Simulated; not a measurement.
W₂C (model structure, started from the CdI2 type, P-3m1, No. 164, 3 atoms in the cell), treated with r²SCAN (plane waves, PAW).

Numerical settings: plane-wave cutoff 560 eV, 24×24×12 k mesh (along the axes of the cell as run), Fermi–Dirac smearing 0.05 eV, no spin polarisation, scalar-relativistic PAW data made under PBE.

Cell (relaxed at this level):

```xyz
3
Lattice="3.0495 0.0000 0.0000 -1.5248 2.6410 0.0000 0.0000 0.0000 4.6547" Properties=species:S:1:pos:R:3 pbc="T T T"
C      0.0000     0.0000     0.0000
W      0.0000     1.7607     1.1825
W      1.5248     0.8803     3.4722
```

Problem. Give the computed bulk modulus B0.

Solution. 
* **bulk modulus B0**: 330 GPa

The run finds no gap.

Note: the bulk modulus is −V dP/dV from two relaxed cells at ±2 % in volume; the relaxation could raise the start's symmetry but not lower it, so the cell can be a saddle point.

Spin–orbit coupling is not included; it can open a gap where bands touch, and shift volumes and moduli.

The computed numbers hold no vibrational or temperature effects.

A model structure was made by putting elements into a prototype or built by hand; it is no filed structure, need not be a known phase, and can be a saddle point held by its symmetry.
